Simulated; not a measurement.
## CaSe, response to strain

The reference is CaSe in the rock salt structure (space group Fm-3m, No. 225; a = 5.958 Å).

Strains are applied to the cell and any free atomic positions relax.

Level of theory: Kohn–Sham DFT with the PBE functional, run with PAW and 420 eV plane waves, no SOC.

Notes on the quantities. hole mass: degenerate bands, along [100].

```json
[
 {"change": "base", "electron mass": "1.4 mₑ along k, 0.29 mₑ across (at X)", "smallest direct gap": "3.00 eV", "volume per atom": "26.44 Å³", "band gap": "2.08 eV", "hole mass": "0.18, 0.99, 0.99 mₑ (at Γ)"},
 {"change": "isotropic strain −2.50 %", "electron mass": "1.4 mₑ along k, 0.27 mₑ across (at X)", "smallest direct gap": "2.88 eV", "volume per atom": "24.50 Å³", "band gap": "1.89 eV", "hole mass": "0.17, 0.90, 0.90 mₑ (at Γ)"},
 {"change": "isotropic strain −2.00 %", "electron mass": "1.4 mₑ along k, 0.27 mₑ across (at X)", "smallest direct gap": "2.91 eV", "volume per atom": "24.88 Å³", "band gap": "1.94 eV", "hole mass": "0.18, 0.92, 0.92 mₑ (at Γ)"},
 {"change": "isotropic strain −1.50 %", "electron mass": "1.4 mₑ along k, 0.28 mₑ across (at X)", "smallest direct gap": "2.93 eV", "volume per atom": "25.26 Å³", "band gap": "1.98 eV", "hole mass": "0.18, 0.93, 0.93 mₑ (at Γ)"},
 {"change": "isotropic strain −1.00 %", "electron mass": "1.4 mₑ along k, 0.28 mₑ across (at X)", "smallest direct gap": "2.95 eV", "volume per atom": "25.65 Å³", "band gap": "2.01 eV", "hole mass": "0.18, 0.95, 0.95 mₑ (at Γ)"},
 {"change": "isotropic strain +0.50 %", "electron mass": "1.4 mₑ along k, 0.30 mₑ across (at X)", "smallest direct gap": "3.01 eV", "volume per atom": "26.83 Å³", "band gap": "2.12 eV", "hole mass": "0.18, 1.0, 1.0 mₑ (at Γ)"},
 {"change": "isotropic strain +1.50 %", "electron mass": "1.5 mₑ along k, 0.31 mₑ across (at X)", "smallest direct gap": "3.00 eV", "volume per atom": "27.64 Å³", "band gap": "2.18 eV", "hole mass": "0.18, 1.0, 1.0 mₑ (at Γ)"},
 {"change": "isotropic strain +2.00 %", "electron mass": "1.5 mₑ along k, 0.31 mₑ across (at X)", "smallest direct gap": "2.93 eV", "volume per atom": "28.05 Å³", "band gap": "2.20 eV", "hole mass": "0.19, 1.1, 1.1 mₑ (at Γ)"},
 {"change": "isotropic strain +2.50 %", "electron mass": "1.5 mₑ along k, 0.32 mₑ across (at X)", "smallest direct gap": "2.86 eV", "volume per atom": "28.47 Å³", "band gap": "2.23 eV", "hole mass": "0.19, 1.1, 1.1 mₑ (at Γ)"},
 {"change": "isotropic strain +3.00 %", "electron mass": "1.5 mₑ along k, 0.32 mₑ across (at X)", "smallest direct gap": "2.79 eV", "volume per atom": "28.89 Å³", "band gap": "2.25 eV", "hole mass": "0.19, 1.1, 1.1 mₑ (at Γ)"}
]
```

Masses are band curvatures over ±0.01 Å⁻¹ around the edge. Along k means along the line from Γ to the band edge. Whether these cells are dynamically stable was not tested.
